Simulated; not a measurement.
Subject: the energy of configuration A over configuration B. The value is E(A) − E(B).

Cell A: a slab of composition Si32H10O built on Si (diamond, Fd-3m) (100), with 25 atoms on that crystal's sites, 43 atoms, square cell of 7.67 Å (58.8 Å²), symmetry P1 within 0.02 Å, 12.4 Å thick under 16 Å of vacuum, in-plane vectors held at the crystal's; planes from bottom to top: H4 | Si4 × 6 | Si4H | Si3 | Si | H5O, its two faces unlike (dipole correction applied); foreign atoms: nine times H bound to 1 Si at 1.50 Å; OH bound through O to 1 Si at 1.66 Å; spin state with PBE: run without spin, k-point mesh 3×3×1.
```yaml
crystal:
  lattice:
    - [7.66708, 0.00000, 0.00000]
    - [0.00000, 7.66708, 0.00000]
    - [0.00000, 0.00000, 28.55919]
  atoms:
    - { symbol: Si, position: [0.00200, 0.10111, 0.32889] }
    - { symbol: Si, position: [0.25029, 0.01887, 0.37167] }
    - { symbol: Si, position: [0.24902, 0.24950, 0.42545] }
    - { symbol: Si, position: [0.99692, 0.24759, 0.47074] }
    - { symbol: Si, position: [0.99874, 0.99756, 0.51798] }
    - { symbol: Si, position: [0.25629, 0.98824, 0.56300] }
    - { symbol: Si, position: [0.25290, 0.25945, 0.60004] }
    - { symbol: Si, position: [0.90854, 0.39161, 0.67774] }
    - { symbol: Si, position: [0.00255, 0.41459, 0.33087] }
    - { symbol: Si, position: [0.25036, 0.49142, 0.37485] }
    - { symbol: Si, position: [0.25091, 0.75971, 0.41634] }
    - { symbol: Si, position: [0.99624, 0.76180, 0.46352] }
    - { symbol: Si, position: [0.99445, 0.51125, 0.51042] }
    - { symbol: Si, position: [0.24724, 0.51171, 0.55456] }
    - { symbol: Si, position: [0.24205, 0.73506, 0.61015] }
    - { symbol: Si, position: [0.99188, 0.68181, 0.65598] }
    - { symbol: Si, position: [0.49805, 0.10159, 0.32873] }
    - { symbol: Si, position: [0.74963, 0.01884, 0.36983] }
    - { symbol: Si, position: [0.74868, 0.24809, 0.42406] }
    - { symbol: Si, position: [0.50054, 0.24943, 0.47093] }
    - { symbol: Si, position: [0.50959, 0.99704, 0.51705] }
    - { symbol: Si, position: [0.75258, 0.00788, 0.56884] }
    - { symbol: Si, position: [0.74405, 0.27581, 0.61245] }
    - { symbol: Si, position: [0.47996, 0.34380, 0.64961] }
    - { symbol: Si, position: [0.49869, 0.41515, 0.33097] }
    - { symbol: Si, position: [0.75094, 0.48952, 0.37319] }
    - { symbol: Si, position: [0.75105, 0.75840, 0.41361] }
    - { symbol: Si, position: [0.50619, 0.76015, 0.46334] }
    - { symbol: Si, position: [0.50486, 0.51215, 0.51143] }
    - { symbol: Si, position: [0.75132, 0.51267, 0.55955] }
    - { symbol: Si, position: [0.74280, 0.74711, 0.61217] }
    - { symbol: Si, position: [0.48983, 0.65712, 0.65287] }
    - { symbol: H, position: [0.76714, 0.42949, 0.71284] }
    - { symbol: H, position: [0.00138, 0.78830, 0.70009] }
    - { symbol: H, position: [0.46980, 0.26534, 0.69780] }
    - { symbol: H, position: [0.48510, 0.72040, 0.70257] }
    - { symbol: H, position: [0.00532, 0.03540, 0.27935] }
    - { symbol: H, position: [0.00511, 0.48918, 0.28222] }
    - { symbol: H, position: [0.49400, 0.03629, 0.27916] }
    - { symbol: H, position: [0.49525, 0.49019, 0.28238] }
    - { symbol: O, position: [0.04282, 0.27016, 0.70988] }
    - { symbol: H, position: [0.15426, 0.24118, 0.69568] }
    - { symbol: H, position: [0.07686, 0.25883, 0.62302] }
```

Cell B: a slab of composition Si32H10O built on Si (diamond, Fd-3m) (100), with 24 atoms on that crystal's sites, 43 atoms, square cell of 7.67 Å (58.8 Å²), symmetry P1 within 0.02 Å, 12.3 Å thick under 16 Å of vacuum, in-plane vectors held at the crystal's; planes from bottom to top: H4 | Si4 × 8 | H6O; foreign atoms: six times H bound to 1 Si at 1.50 Å; two times H bound to 1 Si at 1.51 Å; H2O with no bond to the solid, its shortest O···Si distance 3.45 Å, with H of the surface nearer; spin state with PBE: run without spin, k-point mesh 3×3×1.
```yaml
crystal:
  lattice:
    - [7.66708, 0.00000, 0.00000]
    - [0.00000, 7.66708, 0.00000]
    - [0.00000, 0.00000, 28.73114]
  atoms:
    - { symbol: Si, position: [0.99795, 0.10007, 0.32604] }
    - { symbol: Si, position: [0.24819, 0.01724, 0.36757] }
    - { symbol: Si, position: [0.24820, 0.24683, 0.42128] }
    - { symbol: Si, position: [0.99845, 0.24649, 0.46711] }
    - { symbol: Si, position: [0.99894, 0.99647, 0.51396] }
    - { symbol: Si, position: [0.24819, 0.99868, 0.56251] }
    - { symbol: Si, position: [0.24821, 0.26563, 0.60397] }
    - { symbol: Si, position: [0.99705, 0.34147, 0.64610] }
    - { symbol: Si, position: [0.99796, 0.41372, 0.32832] }
    - { symbol: Si, position: [0.24819, 0.48921, 0.37111] }
    - { symbol: Si, position: [0.24819, 0.75804, 0.41177] }
    - { symbol: Si, position: [0.99869, 0.75994, 0.46015] }
    - { symbol: Si, position: [0.99913, 0.50952, 0.50692] }
    - { symbol: Si, position: [0.24816, 0.50723, 0.55316] }
    - { symbol: Si, position: [0.24819, 0.73904, 0.60630] }
    - { symbol: Si, position: [0.99721, 0.65456, 0.64720] }
    - { symbol: Si, position: [0.49842, 0.10007, 0.32604] }
    - { symbol: Si, position: [0.74818, 0.01702, 0.36777] }
    - { symbol: Si, position: [0.74818, 0.24664, 0.42147] }
    - { symbol: Si, position: [0.49793, 0.24650, 0.46711] }
    - { symbol: Si, position: [0.49743, 0.99647, 0.51396] }
    - { symbol: Si, position: [0.74819, 0.99956, 0.56182] }
    - { symbol: Si, position: [0.74819, 0.26798, 0.60258] }
    - { symbol: Si, position: [0.49936, 0.34144, 0.64612] }
    - { symbol: Si, position: [0.49842, 0.41372, 0.32832] }
    - { symbol: Si, position: [0.74819, 0.48910, 0.37132] }
    - { symbol: Si, position: [0.74818, 0.75781, 0.41207] }
    - { symbol: Si, position: [0.49768, 0.75994, 0.46015] }
    - { symbol: Si, position: [0.49721, 0.50954, 0.50693] }
    - { symbol: Si, position: [0.74817, 0.50956, 0.55224] }
    - { symbol: Si, position: [0.74822, 0.74002, 0.60571] }
    - { symbol: Si, position: [0.49921, 0.65453, 0.64718] }
    - { symbol: H, position: [0.99168, 0.27119, 0.69477] }
    - { symbol: H, position: [0.99428, 0.72028, 0.69675] }
    - { symbol: H, position: [0.50472, 0.27121, 0.69478] }
    - { symbol: H, position: [0.50196, 0.72035, 0.69673] }
    - { symbol: H, position: [0.99760, 0.03515, 0.27671] }
    - { symbol: H, position: [0.99749, 0.48880, 0.28001] }
    - { symbol: H, position: [0.49877, 0.03515, 0.27671] }
    - { symbol: H, position: [0.49888, 0.48880, 0.28001] }
    - { symbol: O, position: [0.24842, 0.00791, 0.70244] }
    - { symbol: H, position: [0.34701, 0.92866, 0.70534] }
    - { symbol: H, position: [0.14804, 0.93113, 0.70562] }
```

Computed with an electronic-structure code (plane waves, PAW), the program's default PAW set, cutoff 420 eV, 500 eV for r2SCAN. The structures are at rest with PBE+D3(BJ), within the held lattices; other levels are single points on them. HSE06 runs on coarser k-point meshes, mended by the PBE difference between the two meshes. Neutral cells; Fermi-Dirac smearing of at most 0.05 eV in the solids, energies taken to zero width. The lattices are those relaxed with PBE+D3(BJ) or held as stated, so at other levels the solids can be strained, which adds to the spread. Larger cells are relaxed from a start prepared with the learned potential CHGNet, on a coarser mesh till forces fall under 0.03 eV/Å, which some starts already meet. A dispersion term (D3(BJ), or D4 for r2SCAN) was computed beside these levels and is taken off wherever the name lacks it. The PAW files were made for PBE and serve at the other functionals too. Space groups of crystals are read within 0.01 Å. No zero-point or thermal terms. The structures are the rest points that the relaxations reached, not proven lowest. Values are for these cell sizes.

Give the value at the level HSE06.

0.23 eV for A less B, so B lies lower.

How does the value move with the functional?


```json
[
 {"Level": "PBE", "value (eV)": "0.20", "less HSE06": "-0.03"},
 {"Level": "PBE+D3(BJ)", "value (eV)": "0.22", "less HSE06": "-0.01"},
 {"Level": "r2SCAN", "value (eV)": "0.14", "less HSE06": "-0.09"},
 {"Level": "r2SCAN+D4", "value (eV)": "0.14", "less HSE06": "-0.09"}
]
```

The levels shown span 0.09 eV, from r2SCAN (0.14) to HSE06 (0.23).

The program is a first-principles code.
